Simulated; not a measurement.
rock salt AgBr, (001) cell, strained to CdSe (held in plane at the lattice of CdSe): strain -1.78 and -1.78 % in plane, +2.37 % along the normal after relaxing.

```xyz
4
Lattice="4.0561 0.0000 0.0000 0.0000 4.0561 0.0000 0.0000 0.0000 5.9783" Properties=species:S:1:pos:R:3 pbc="T T T"
Ag     0.0000     0.0000     0.0000
Br     2.0280     2.0280     0.0000
Ag     2.0280     2.0280     2.9891
Br     0.0000     0.0000     2.9891
```

Levels used, each named beside its values: PBE (plane waves to 420 eV, PAW); PBE with spin-orbit coupling (plane waves to 420 eV, PAW); HSE06 (plane waves to 420 eV, PAW); HSE06 with spin-orbit coupling (plane waves to 420 eV, PAW). Geometries and values that name no level are of the first. Values not marked SOC have no spin–orbit coupling; PBE gaps are too small against experiment. Its k-point mesh 8×8×5, Fermi–Dirac width 0.01 eV. HSE06 ran on meshes of its own (5×5×4, 4×4×3); its edges and gaps are taken over the mesh and over extra points off it, mostly where PBE has its edges.

All levels ran on one geometry.

```tsv
level	mesh	gap (eV)	valence edge over the mean potential (eV)	conduction edge (eV)
PBE	8×8×5	0.57	2.79	3.36
HSE06	5×5×4	(withheld)	(withheld)	(withheld)
PBE+SOC	8×8×5	0.53	2.82	3.36
HSE06+SOC	4×4×3	(withheld)	(withheld)	(withheld)
```

Q: Some entries are withheld; supply them.

A: 
- HSE06, gap (eV): 1.90
- HSE06, valence edge over the mean potential (eV): 1.88
- HSE06, conduction edge (eV): 3.78
- HSE06+SOC, gap (eV): 1.87
- HSE06+SOC, valence edge over the mean potential (eV): 1.92
- HSE06+SOC, conduction edge (eV): 3.79
